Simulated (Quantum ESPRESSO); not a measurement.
A self-consistent single point of MgZrF6 (Fm-3m, 8 atoms in the cell) with Quantum ESPRESSO.

Method: LDA (PZ)+U, GBRV 1.5 ultrasoft (LDA) pseudopotentials (plane waves; Quantum ESPRESSO).

```
CELL_PARAMETERS angstrom
     -3.98801     0.00000     3.98801
      0.00000     3.98801     3.98801
     -3.98801     3.98801     0.00000
ATOMIC_POSITIONS crystal
  Mg 0.50000 0.50000 0.50000
  Zr 0.00000 0.00000 0.00000
  F  0.74762 0.25238 0.25238
  F  0.25238 0.74762 0.74762
  F  0.25238 0.74762 0.25238
  F  0.74762 0.25238 0.74762
  F  0.25238 0.25238 0.74762
  F  0.74762 0.74762 0.25238
```

Reference input (self-consistent single point, DFT, LDA (PZ), plane waves, GBRV 1.5 ultrasoft (LDA) pseudopotentials): ecutwfc = 40 Ry; ecutrho = 320 Ry; occupations = smearing; smearing = fermi-dirac; degauss = 0.000734986 Ry; potentials = {Mg: mg_lda_v1.4.uspp.F.UPF, Zr: zr_lda_v1.uspp.F.UPF, F: f_lda_v1.4.uspp.F.UPF}; K_POINTS = automatic 6 6 6 0 0 0; conv_thr = 1e-10 Ry. This run's input differs from it in these lines:

```diff
@@ -37,2 +37,4 @@
 6 6 6  0 0 0
+HUBBARD {ortho-atomic}
+U Zr-4d 7
```

Log, with long lists cut:

```
     Self-consistent Calculation

     iteration #  1     ecut=    40.00 Ry     beta= 0.70

     =================== HUBBARD OCCUPATIONS ===================
     ------------------------ ATOM    2 ------------------------
     Tr[ns(  2)] =   1.04749
     eigenvalues:
       0.073  0.073  0.073  0.153  0.153

     Number of occupied Hubbard levels =    1.0475

     negative rho (up, down):  6.397E-02 0.000E+00

     total energy              =    -515.95186544 Ry
     estimated scf accuracy    <       1.27529352 Ry

     iteration #  2     ecut=    40.00 Ry     beta= 0.70

     negative rho (up, down):  6.520E-02 0.000E+00

   [... lines left out ...]
     estimated scf accuracy    <       1.59593323 Ry

     iteration #  3     ecut=    40.00 Ry     beta= 0.70

     negative rho (up, down):  6.630E-02 0.000E+00

     total energy              =    -516.53197382 Ry
     estimated scf accuracy    <       0.01431731 Ry

   [... 5 blocks of this kind left out ...]

     iteration #  9     ecut=    40.00 Ry     beta= 0.70

     negative rho (up, down):  6.684E-02 0.000E+00

     total energy              =    -516.53573335 Ry
     estimated scf accuracy    <          2.6E-10 Ry

     iteration # 10     ecut=    40.00 Ry     beta= 0.70

     negative rho (up, down):  6.684E-02 0.000E+00
     End of self-consistent calculation

     =================== HUBBARD OCCUPATIONS ===================
     ------------------------ ATOM    2 ------------------------
     Tr[ns(  2)] =   1.62301
     eigenvalues:
       0.124  0.124  0.124  0.219  0.219

     Number of occupied Hubbard levels =    1.6230

     the Fermi energy is     0.9697 ev

!    total energy              =    -516.53573335 Ry
     estimated scf accuracy    <          2.1E-12 Ry
     smearing contrib. (-TS)   =       0.00000000 Ry
     internal energy E=F+TS    =    -516.53573335 Ry

     Hubbard energy            =       0.34421763 Ry

     convergence has been achieved in  10 iterations

     negative rho (up, down):  6.684E-02 0.000E+00

     Forces acting on atoms (cartesian axes, Ry/au):

   [... lines left out ...]
     Total force =     0.027829     Total SCF correction =     0.000002
   [... lines left out ...]

     negative rho (up, down):  6.684E-02 0.000E+00
          total   stress  (Ry/bohr**3)                   (kbar)     P=      -12.66
  -0.00008607   0.00000000   0.00000000          -12.66        0.00        0.00
   0.00000000  -0.00008607  -0.00000000            0.00      -12.66       -0.00
   0.00000000  -0.00000000  -0.00008607            0.00       -0.00      -12.66

   JOB DONE.
```

The run converged in 10 iterations. Against the reference run the pressure goes from -3.96 to -1.27 GPa, the largest force goes from 0.249 to 0.292 eV/Å in size but reverses direction (the F atoms are pulled towards Zr without U and pushed away from it with U), and the gap on the mesh goes from 6.812 to 7.222 eV.

The starting cell comes from a database of computed structures (which also holds hypothetical and non-ambient phases and stackings), without a prior relaxation at this level. Spin polarisation is off. The U value is a test value, applied here to a formally empty 4d shell (Zr⁴⁺, d⁰).

Cost on one core of a shared machine: roughly 2 min.
